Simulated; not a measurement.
A 63-atom cell of Si on the B site + N vacancy in zinc-blende BN, charge +2, off equilibrium (a step of a relaxation). Level of theory: PBE, PAW (plane waves to 420 eV). 2×2×2 shifted k-points, no spin polarisation. The relaxation began from the geometry relaxed at the charge before, with small random moves.

```
63
Lattice="7.250 0.000 0.000 0.000 0.000 -7.250 0.000 7.250 0.000" Properties=species:S:1:pos:R:3 pbc="T T T"
Si     0.436    -0.400    -0.445
B      0.007     1.847    -1.864
B      1.846     1.854     0.025
B      1.816     0.162    -1.785
N      0.905     2.712    -0.941
N      0.929     0.993    -2.762
N      2.764     0.938    -0.894
N      2.720     2.738    -2.714
B      0.002     3.580     0.033
B     -0.123     5.422    -1.812
B      1.798     5.400     0.068
B      1.825     3.658    -1.810
N      0.857     4.552    -2.666
N      2.722     4.555    -0.878
N      2.694     6.343    -2.663
B     -0.020    -0.011    -3.657
B      0.021     1.789    -5.431
B      1.808     1.831    -3.644
B      1.822    -0.022    -5.407
N      0.905     2.717    -4.537
N      1.022     0.910    -6.353
N      2.733     0.908    -4.519
N      2.738     2.728    -6.335
B     -0.008     3.626    -3.616
B      0.002     5.384    -5.415
B      1.782     5.438    -3.618
B      1.808     3.616    -5.417
N      0.901     6.314    -4.502
N      0.887     4.447    -6.286
N      2.713     4.535    -4.507
N      2.756     6.321    -6.285
B      3.658     0.006     0.020
B      3.638     1.829    -1.817
B      5.478     1.745    -0.030
B      5.451     0.008    -1.816
N      4.530     2.721    -0.904
N      4.522     0.909    -2.741
N      6.351     0.890    -1.020
N      6.328     2.726    -2.731
B      3.621     3.627     0.014
B      3.605     5.472    -1.823
B      5.444     5.384     0.005
B      5.410     3.607    -1.810
N      4.548     6.363    -0.889
N      4.510     4.540    -2.714
N      6.267     4.462    -0.885
N      6.318     6.323    -2.711
B      3.607     0.000    -3.612
B      3.637     1.802    -5.436
B      5.439     1.800    -3.638
B      5.480    -0.036    -5.434
N      4.534     2.717    -4.536
N      4.547     0.857    -6.343
N      6.339     0.883    -4.584
N      6.322     2.670    -6.338
B      3.613     3.636    -3.611
B      3.624     5.435    -5.422
B      5.419     5.429    -3.632
B      5.437     3.603    -5.434
N      4.525     6.339    -4.531
N      4.515     4.513    -6.338
N      6.329     4.508    -4.519
N      6.317     6.286    -6.311
```

Question: Which atoms (counted from 1) feel the largest forces, and how much energy is released by the end of this relaxation?

Answer: 
```
atom     Fx     Fy     Fz  size (eV/Å)
----  -----  -----  -----  -----------
Si1   -4.70   4.43   5.33         8.38
B4     3.66  -0.29  -4.06         5.47
B11    3.54  -2.86   1.45         4.78
B10   -0.38  -3.95  -2.59         4.74
N6    -1.64  -2.70   1.45         3.47
N46    2.65   2.06   0.64         3.42
```
Relaxation lowers the energy by 4.63 eV.
